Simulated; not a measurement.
We look at the reaction energy. Reaction: ZrB2 (P6/mmm) + 2 Si (diamond) → ZrSi2 (Cmcm) + 2 B (R-3m). Negative: the products are lower in energy.

ZrSi2 (Cmcm), 6 atoms in the cell; this is a cell whose start was taken from, or built on, an entry of a structure database, and that this text hasn't matched to a measured one, k-point mesh 10×10×10 on the run's own vectors.
```
ZrSi2
1.0
    0.00000     0.00000     3.67942
   -3.70444     0.00000     0.00000
    1.85222    -7.39655     0.00000
Zr Si
2 4
Cartesian
 -1.85222  -5.83793   2.75956
  0.00000  -1.55862   0.91985
  0.00000  -6.61148   0.91985
 -1.85222  -0.78506   2.75956
  0.00000  -3.70257   2.75956
 -1.85222  -3.69397   0.91985
```

B (R-3m), 12 atoms in the cell, k-point mesh 8×8×8 on the run's own vectors. Conventional cell: a = b = 4.898 Å, c = 12.546 Å, α = β = 90.00°, γ = 120.00°.

ZrB2 (P6/mmm), 3 atoms in the cell, k-point mesh 12×12×10 on the run's own vectors.
```
ZrB2
1.0
    3.17064     0.00000     0.00000
   -1.58532     2.74585     0.00000
    0.00000     0.00000     3.54342
Zr B
1 2
Direct
  0.00000   0.00000   0.00000
  0.33333   0.66667   0.50000
  0.66667   0.33333   0.50000
```

Si (diamond, Fd-3m), 2 atoms in the cell, k-point mesh 10×10×10 on the run's own vectors. Conventional cell: a = 5.470 Å, b = 5.470 Å, c = 5.470 Å, α = 90.00°, β = 90.00°, γ = 90.00°.

All numbers come from an electronic-structure code, plane waves with PAW, its PAW set soft_1, cutoff 500 eV. The structures are at rest with PBE; other levels are single points on them. Neutral cells; Fermi-Dirac smearing of at most 0.05 eV in the solids, energies taken to zero width. The lattices are those relaxed with PBE, so at other levels the solids can be strained. A dispersion term (D3(BJ), or D4 for r2SCAN) was computed beside these levels and is taken off wherever the name lacks it. Space groups of crystals are read within 0.01 Å. No zero-point or thermal terms. The structures are the rest points that the relaxations reached, not proven lowest.

Task: What value does r2SCAN give?

Result: 1.22 eV, for ZrB2 (P6/mmm) + 2 Si (diamond) → ZrSi2 (Cmcm) + 2 B (R-3m).
